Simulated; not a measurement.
zinc blende CdSe, (111) cell, strained to HgSe (CdSe held in this type, which need not be the stable form; held in plane at the lattice of HgSe): strain +1.04 and +1.04 % in plane, -0.85 % along the normal after relaxing.

```
CELL_PARAMETERS angstrom
      4.42679     0.00000     0.00000
     -2.21340     3.83371     0.00000
      0.00000     0.00000    10.64069
ATOMIC_POSITIONS crystal
  Cd 0.00000 0.00000 0.99874
  Se 0.00000 0.00000 0.25126
  Cd 0.33333 0.66667 0.33207
  Se 0.33333 0.66667 0.58459
  Cd 0.66667 0.33333 0.66541
  Se 0.66667 0.33333 0.91793
```

Levels used, each named beside its values: PBE (plane waves to 420 eV, PAW); r2SCAN (plane waves to 500 eV, PAW); PBE with spin-orbit coupling (plane waves to 420 eV, PAW); HSE06 (plane waves to 420 eV, PAW); HSE06 with spin-orbit coupling (plane waves to 420 eV, PAW). Geometries and values that name no level are of the first. Values not marked SOC have no spin–orbit coupling; PBE gaps are too small against experiment. Its k-point mesh 9×9×3, Fermi–Dirac width 0.01 eV. HSE06 ran on meshes of its own (6×6×2); its edges and gaps are taken over the mesh and over extra points off it, mostly where PBE has its edges.

All levels ran on one geometry.

```tsv
level	mesh	gap (eV)	valence edge over the mean potential (eV)	conduction edge (eV)
PBE	9×9×3	0.42	0.30	0.73
r2SCAN	9×9×3	0.89	0.01	0.90
HSE06	6×6×2	?	?	?
PBE+SOC	9×9×3	0.32	0.40	0.73
HSE06+SOC	6×6×2	?	?	?
```

### Question
Some entries are withheld; supply them.

### Answer

- HSE06, gap (eV): 1.33
- HSE06, valence edge over the mean potential (eV): -0.26
- HSE06, conduction edge (eV): 1.06
- HSE06+SOC, gap (eV): 1.21
- HSE06+SOC, valence edge over the mean potential (eV): -0.15
- HSE06+SOC, conduction edge (eV): 1.06
